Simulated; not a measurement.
Base system: AlBiO3 (space group R3c, No. 161; a cell from a computed database, its experimental status unchecked).

```
AlBiO3
1.0
    2.68147     1.54815     4.42060
   -2.68147     1.54815     4.42060
    0.00000    -3.09629     4.42060
Al Bi O
2 2 6
Direct
  0.27875   0.27875   0.27875
  0.77875   0.77875   0.77875
  0.00644   0.00644   0.00644
  0.50644   0.50644   0.50644
  0.55002   0.07989   0.98842
  0.98842   0.55002   0.07989
  0.07989   0.98842   0.55002
  0.48842   0.57989   0.05002
  0.57989   0.05002   0.48842
  0.05002   0.48842   0.57989
```

The values are results of PBEsol (plane waves to 420 eV, PAW, no SOC), not measurements. Band edges were sought only on Γ-centred k-meshes (8×8×8 for the base, 6×6×6 after the change) and at points along symmetry lines, so their positions are no finer than that sampling.

For the base:

* **Gap character**: indirect, k = (1/4, -1/2, -1/2) in the run's primitive reciprocal basis → F
* **Band gap**: 2.84 eV
* **Volume per atom**: 11.01 Å³

Modification: full substitution O → Te; the structure is relaxed again.

Tabulated Pauling electronegativity and covalent radius: O 3.44, 0.66 Å; Te 2.10, 1.38 Å.

**Question.** What happens to the gap character?

**Answer.** The gap character becomes indirect, k = (0.167, 0.167, -0.167) in the run's primitive reciprocal basis → Γ–T (67 % along) (base: indirect, k = (1/4, -1/2, -1/2) in the run's primitive reciprocal basis → F).

**Question.** What does the calculation give for the band gap after the change?

**Answer.** The band gap decreases by 2.42 eV to 0.42 eV.

**Question.** Estimate the effect on the volume per atom.

**Answer.** The volume per atom goes up by 20.13 Å³ to 31.14 Å³.

With Bi and Te present, leaving out spin-orbit coupling can change the band edges. Stability against distortions was not tested. As relaxed here, AlBiTe3 is a hypothetical phase, not in the database extracts checked.

The program is a code for electronic structure.
